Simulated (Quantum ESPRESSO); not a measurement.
# Variants of one calculation on BiPO4 (P2_1/m, 12 atoms in the cell)

```
CELL_PARAMETERS angstrom
      4.62639     0.00000     0.00000
      0.00000     7.02875     0.00000
     -0.43559     0.00000     4.60996
ATOMIC_POSITIONS crystal
  Bi 0.86634 0.25000 0.86382
  Bi 0.13366 0.75000 0.13618
  P  0.34565 0.25000 0.34166
  P  0.65435 0.75000 0.65834
  O  0.19261 0.41794 0.18850
  O  0.80739 0.58206 0.81150
  O  0.80739 0.91794 0.81150
  O  0.19261 0.08206 0.18850
  O  0.68701 0.75000 0.33889
  O  0.31299 0.25000 0.66111
  O  0.66555 0.25000 0.30919
  O  0.33445 0.75000 0.69081
```

Base run A: PBEsol, PseudoDojo standard norm-conserving (PBESOL) pseudopotentials in Quantum ESPRESSO 7.5, self-consistent single point.

Its settings: ecutwfc = 85 Ry; occupations = fixed; potentials = {Bi: Bi.upf, P: P.upf, O: O.upf}; K_POINTS = automatic 3 2 3 0 0 0; nbnd = 46; conv_thr = 1e-11 Ry.

The starting cell comes from a database of computed structures (which also holds hypothetical and non-ambient phases and stackings), without a prior relaxation at this level. Its lattice was rescaled by a random factor within 2.5 % of one. Spin-orbit coupling is off. In the base run, with a pressure of about 13 GPa the cell is away from its equilibrium volume at this level. In the base run, forces exceed 1 eV/Å.

ΔF is the free energy per atom less that of run A. A dash stands where there is no value to compare (another energy zero or no entropy term, no result, no spin, no clean gap, or a mesh too coarse for one). Total energies depend on the potentials, the functional and any Hubbard or dispersion term, so they are compared only between runs that share all of them.

Runs F sample the zone with one or two k-points, far too few for so small a cell.

```csv
run,change,ΔF (meV/atom),pressure (GPa),largest force (eV/Å),k-points
A,base,0.00,13.09,1.693,10
B,nbnd: 46 → 76,0.00,13.09,1.693,10
C,ecutwfc: 85 Ry → 34 Ry,4431.8,-154.93,2.777,10
D,nbnd: 46 → default,0.00,13.09,1.693,10
E,diago_david_ndim: default → 3,0.00,13.09,1.693,10
F,K_POINTS: automatic 3 2 3 0 0 0 → gamma,-311.6,10.40,2.859,1
G,input_dft: default → vdw-df; potentials: PseudoDojo standard norm-conserving (PBE) [vdW-DF],–,21.39,1.824,10
```

Run F against A: The free energy falls by 312 meV/atom, the pressure goes from 13.09 to 10.40 GPa, the largest force goes from 1.693 to 2.859 eV/Å and the gap on the mesh goes from 4.503 to 6.405 eV.

Run G against A: The pressure goes from 13.09 to 21.39 GPa, the largest force goes from 1.693 to 1.824 eV/Å and the gap on the mesh goes from 4.503 to 4.756 eV.
